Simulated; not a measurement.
# Pressure series in BiFeO3

The reference is BiFeO3 (space group P4mm, No. 99; a = 3.697 Å, c = 4.800 Å; ferromagnetic; a cell from a computed database, its experimental status unchecked; not the rhombohedral R3c phase that BiFeO3 takes at ambient conditions).

Cell and atoms are relaxed at each pressure.

Calculations: plane-wave PAW DFT at the PBEsol level (unnamed code 420 eV), scalar-relativistic without spin-orbit coupling.

```tsv
pressure (GPa)	volume per atom (Å³/atom)
0	13.124
0.3	?
0.7	12.990
1.5	12.839
3	12.569
5	12.269
```

Task: Fit the third-order Birch–Murnaghan form P(V) = (3B₀/2)[(V₀/V)^(7/3) − (V₀/V)^(5/3)]·[1 + (3/4)(B₀′ − 4)((V₀/V)^(2/3) − 1)] (squares taken in P) to the rows shown and predict the withheld row.

Result: Least squares on the printed values gives V₀ = 13.128 Å³/atom, B₀ = 62.8 GPa, B₀′ = 4.7; this predicts 13.066 Å³/atom, and the run gives 13.067 Å³/atom, in agreement.

Load acts through the strain it causes; cell and atoms are relaxed under it. Whether these cells are dynamically stable was not tested. No other phases were tried under pressure. No Hubbard U is applied and the magnetic state is the run's own (BiFeO3 ferromagnetic); small cells can't hold the antiferromagnetic order that many such compounds have, so gaps and moments can be off. No dispersion term is included in the PBEsol runs.
